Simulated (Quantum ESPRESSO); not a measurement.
# Several settings converged on PbI2 (P3m1, 3 atoms in the cell)

```
PbI2
1.0
    2.29140    -3.96882     0.00000
    2.29140     3.96882     0.00000
    0.00000     0.00000     7.01490
Pb I
1 2
Cartesian
  0.00000   0.00000   0.05000
  2.29140   1.32294   1.87999
  2.29140  -1.32294   5.13491
```

Base method: PBE, GBRV 1.5 ultrasoft (PBE) pseudopotentials (plane waves; Quantum ESPRESSO 7.5).

Base settings: ecutwfc = 40 Ry; ecutrho = 200 Ry; occupations = smearing; smearing = fd; degauss = 0.000734986 Ry; potentials = {Pb: pb_pbe_v1.uspp.F.UPF, I: i_pbe_v1.uspp.F.UPF}; K_POINTS = automatic 2 2 2 0 0 0; conv_thr = 1e-10 Ry.

The count of work is k-points × plane waves × bands × iterations; it is no time. Core times come from one kind of shared machine, to one figure; runs under 30 s give none.

**The cutoff for other potential files**

Level: DFT, PBE, plane waves, PSlibrary ultrasoft (PBE) pseudopotentials.

In this ladder: pseudopotentials = {Pb: Pb.pbe-dn-rrkjus_psl.1.0.0.UPF, I: I.pbe-n-rrkjus_psl.1.0.0.UPF}. Moved along: ecutrho.

The mesh stays at the base's, so the ladder's end is converged at best in this setting alone.

Only quantities that move along the ladder and can be compared are tabulated; the gap is left out on so coarse a mesh.

```tsv
ecutwfc	free energy less the last step's (meV/atom)	pressure (GPa)	largest difference of a force vector from the last step's (eV/Å)	count of work / last	core time / last (rough)
25 Ry	9088.27	-143.93	0.101	0.11	–
30 Ry	2408.38	-50.39	0.021	0.13	–
38 Ry	187.97	-3.92	0.001	0.19	–
47 Ry	42.67	1.90	0.001	0.25	0.3
55 Ry	34.84	1.61	0.000	0.35	0.3
66 Ry	10.45	1.67	0.000	0.42	0.4
82 Ry	3.42	1.92	0.000	0.59	0.7
110 Ry	0.00	1.90	0.000	1.0	1
```

Coarsest ecutwfc that holds the free energy within 5 meV/atom: not settled: the last two steps still differ by 3.4 meV/atom, over half the tolerance, so the ladder does not show it.

Coarsest ecutwfc that holds the forces within 0.005 eV/Å of the last step, with all finer ones: 38 Ry, at 0.19 of the last step's count of work; the step before is off by 0.021 eV/Å.

Coarsest ecutwfc that holds the pressure within 0.1 GPa of the last step, with all finer ones: 82 Ry; the step before is off by 0.23 GPa.

At the lowest cutoff the pressure lies 146 GPa under the last step's, the usual sign of Pulay stress in an incomplete plane-wave basis.

**The density cutoff**

The second cell is the first with its lattice scaled by 0.98.

The mesh stays at the base's, so the ladder's end is converged at best in this setting alone.

Only quantities that move along the ladder and can be compared are tabulated; the gap is left out on so coarse a mesh.

```tsv
ecutrho	free energy less the last step's (meV/atom)	energy of the compressed cell less the first (meV/atom)	pressure (GPa)	largest difference of a force vector from the last step's (eV/Å)
80 Ry	-141.52	42.76	5.74	0.148
120 Ry	-6.78	45.75	1.75	0.002
160 Ry	-4.08	45.28	1.97	0.008
200 Ry	-0.64	44.86	1.85	0.000
240 Ry	-0.50	44.90	1.84	0.000
400 Ry	-0.01	44.84	1.84	0.000
640 Ry	0.00	44.84	1.84	0.000
```

Coarsest ecutrho that holds the free energy within 2 meV/atom of the last step, with all finer ones: 200 Ry; the step before is off by 4.1 meV/atom.

Coarsest ecutrho that holds the pressure within 0.05 GPa of the last step, with all finer ones: 200 Ry; the step before is off by 0.13 GPa.

Coarsest ecutrho that holds the energy of the compressed cell less the first within 0.5 meV/atom of the last step, with all finer ones: 160 Ry; the step before is off by 0.91 meV/atom.

The energy difference between the two cells stays within 1 meV/atom of the last step's from 120 Ry on, the total only from 200 Ry on: much of the error is common to both cells and cancels.

On the base run: the starting cell has typed, rounded lattice constants, without a prior relaxation at this level. Its lattice was rescaled by up to half a per cent. One atom was moved a little off its site on purpose.
